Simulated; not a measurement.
Starting structure for CO on monolayer 1H MoS2, one in a 3x3 cell, started at the site 'top S'.

Host crystal: monolayer 1H MoS2, with a band gap (PBE, scalar-relativistic without spin-orbit coupling).

```xyz
29
Lattice="9.5540 0.0000 0.0000 -4.7770 8.2740 0.0000 0.0000 0.0000 22.5000" Properties=species:S:1:pos:R:3 pbc="T T T"
Mo     0.0000     1.8387    11.2500
Mo    -1.5923     4.5967    11.2500
Mo    -3.1847     7.3546    11.2500
Mo     3.1847     1.8387    11.2500
Mo     1.5923     4.5967    11.2500
Mo     0.0000     7.3546    11.2500
Mo     6.3693     1.8387    11.2500
Mo     4.7770     4.5967    11.2500
Mo     3.1847     7.3546    11.2500
S      1.5923     0.9193    12.8127
S      0.0000     3.6773    12.8127
S     -1.5923     6.4353    12.8127
S      4.7770     0.9193    12.8127
S      3.1847     3.6773    12.8127
S      1.5923     6.4353    12.8127
S      7.9616     0.9193    12.8127
S      6.3693     3.6773    12.8127
S      4.7770     6.4353    12.8127
S      1.5923     0.9193     9.6873
S      0.0000     3.6773     9.6873
S     -1.5923     6.4353     9.6873
S      4.7770     0.9193     9.6873
S      3.1847     3.6773     9.6873
S      1.5923     6.4353     9.6873
S      7.9616     0.9193     9.6873
S      6.3693     3.6773     9.6873
S      4.7770     6.4353     9.6873
C      1.5923     0.9193    15.0727
O      1.5923     0.9193    16.2227
```

Level of theory: PBE with D3(BJ) dispersion (plane waves to 420 eV, PAW).

Model: 29-atom slab, 2x2x1 mesh, Fermi-Dirac 0.01 eV, dipole correction, 1 atoms held, the rest relaxed; held to the part of the start's symmetry that mesh and held atoms allow; no spin, no spin-orbit, no U. Held atoms (counted from 1): 5.

**Question.** Which atoms move most when this structure relaxes, how far, and what energy is gained?

**Answer.** the energy falls by 1.40 eV. At the end no host atom lies within bonding distance. In D3-corrected PBE it is, or lies within 0.03 eV of, the lowest of the starts that converged. Moves over a fifth of the largest (Å, atoms counted from 1):

| atom | Δx | Δy | Δz |
|---|---|---|---|
| C28 | 0.00 | 1.54 | 0.81 |
| O29 | 0.00 | 0.61 | 0.32 |

Path of the relaxation:

| step | E − E_final (eV) | largest force component (eV/Å) |
|---|---|---|
| 1 | 1.401 | 4.868 |
| 4 | 0.219 | 1.499 |
| 7 | 0.054 | 0.798 |
| 10 | 0.013 | 0.052 |
| 15 | 0.007 | 0.134 |
| 19 | 0.002 | 0.027 |
| 22 | 0.000 | 0.035 |
| 25 | 0.000 | 0.021 |
